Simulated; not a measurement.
## CdI2, response to strain

Take CdI2 in the CdI2 type structure (space group P-3m1, No. 164; a = 4.153 Å, c = 6.551 Å; layered, stacked along the Cartesian z axis) as the base. Axes: x lies along a and z along c of the hexagonal cell.

Strains are applied to the cell and any free atomic positions relax; under biaxial strain the out-of-plane vector relaxes too.

Method: PBEsol-D3(BJ), PAW, cutoff 420 eV, Γ-centred 9×9×5 k-mesh, no spin-orbit coupling. The band edge at (0, 0.444, ±0.400) is the lowest point of this mesh, not a refined minimum: the true gap can be somewhat smaller, and the strain at which the conduction-band minimum moves to Γ is uncertain.

```tsv
change	volume per atom	gap character	band gap	smallest direct gap
base	32.61 Å³	indirect, K–Γ (77 % along) → k = (0, 0.444, -0.400) in the run's primitive reciprocal basis	2.17 eV	2.56 eV
biaxial strain −3.00 %, plane normal [001], relaxed out of plane	…	indirect, A → k = (0, 0.444, 0.400) in the run's primitive reciprocal basis	…	…
biaxial strain −2.00 %, plane normal [001], relaxed out of plane	31.84 Å³	indirect, A → k = (0, 0.444, 0.400) in the run's primitive reciprocal basis	2.03 eV	2.63 eV
biaxial strain −1.50 %, plane normal [001], relaxed out of plane	32.04 Å³	indirect, A → k = (0, 0.444, 0.400) in the run's primitive reciprocal basis	2.08 eV	2.64 eV
biaxial strain −1.00 %, plane normal [001], relaxed out of plane	32.24 Å³	indirect, A → k = (0, 0.444, 0.400) in the run's primitive reciprocal basis	2.12 eV	2.65 eV
biaxial strain +1.00 %, plane normal [001], relaxed out of plane	32.98 Å³	indirect, K–Γ (77 % along) → k = (0, 0.444, 0.400) in the run's primitive reciprocal basis	2.16 eV	2.41 eV
biaxial strain +1.50 %, plane normal [001], relaxed out of plane	33.16 Å³	indirect, K–Γ (77 % along) → k = (0, 0.444, 0.400) in the run's primitive reciprocal basis	2.15 eV	2.33 eV
biaxial strain +2.00 %, plane normal [001], relaxed out of plane	33.33 Å³	indirect, K–Γ (77 % along) → k = (0, 0.444, 0.400) in the run's primitive reciprocal basis	2.14 eV	2.26 eV
biaxial strain +2.50 %, plane normal [001], relaxed out of plane	33.50 Å³	indirect, K–Γ (85 % along) → k = (0, 0.444, 0.400) in the run's primitive reciprocal basis	2.13 eV	2.18 eV
biaxial strain +3.00 %, plane normal [001], relaxed out of plane	33.66 Å³	indirect, K–Γ (83 % along) → Γ	2.09 eV	2.11 eV
```

Complete the table.


- biaxial strain −3.00 %, plane normal [001], relaxed out of plane, volume per atom: 31.45 Å³
- biaxial strain −3.00 %, plane normal [001], relaxed out of plane, band gap: 1.94 eV
- biaxial strain −3.00 %, plane normal [001], relaxed out of plane, smallest direct gap: 2.60 eV

Spin-orbit coupling, missing from the scalar runs, can matter with I. No phonon test of stability was made.
